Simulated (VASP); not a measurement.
## Band gap of rock-salt oxides and chalcogenides of divalent metals: r2SCAN against PBE

VASP (plane waves, PAW); cells keep the symmetry of their structure type. No spin-orbit coupling. PBE gaps are read over mesh and path in cells relaxed at that level, r2SCAN gaps over mesh and path in cells relaxed at that level. The two cells differ, so the slope holds a volume effect too.

Here x stands for PBE gap and y for r2SCAN gap.

```csv
solid,PBE gap (eV),r2SCAN gap (eV),cut-off (eV)
PbSe,0.43,0.67,520
PbTe,0.83,?,400
BaTe,1.60,1.95,520
MgSe,1.75,2.45,520
SrTe,1.77,2.15,520
CaSe,2.08,2.53,520
BaS,2.16,2.51,520
MgS,2.75,3.45,520
MgO,4.49,5.73,520
```

Fit y of the 8 rows that show it with a straight line. With u = x - 2.1, the rows have u = -1.6700, -0.5000, -0.3500, -0.3300, -0.0200, 0.0600, 0.6500, 2.3900. Means: u 0.028750, y 2.680. About the means, the sum of products is 11.760 and the sum of squares of u is 9.4023; the slope is their ratio. Least squares gives y = 2.644 + 1.2507·u. Residuals (row less fit): 0.115, -0.069, 0.244, -0.081, -0.089, -0.209, -0.007, 0.097; standard error 0.155 (degrees of freedom: 6). The slope is 1.25 with a standard error of 0.051.

Problem. Estimate the missing y (x = 0.83); what did the run itself give?

Solution. u = -1.2700, so y = 2.644 + 1.2507 × (-1.2700) = 1.056 eV. The calculation gives 1.09 eV, 0.034 eV above the prediction (0.7 % of the range of y in the table). The row lies between fitted rows. From the scatter of the fitted rows alone, a prediction at this place has a standard error of 0.177 eV, so the miss is 0.2 times that.

Spin-orbit coupling is left out, which can shift this property for PbSe, PbTe, BaTe, MgSe, SrTe, CaSe. Left out of the series because the gap is closed or under 0.1 eV at PBE or r2SCAN: SnTe. The rows are a random draw from the solids of this series computed here; series whose standard error about the line passes 12 to 30 % of the range of y, or with no trend, aren't shown in this form.
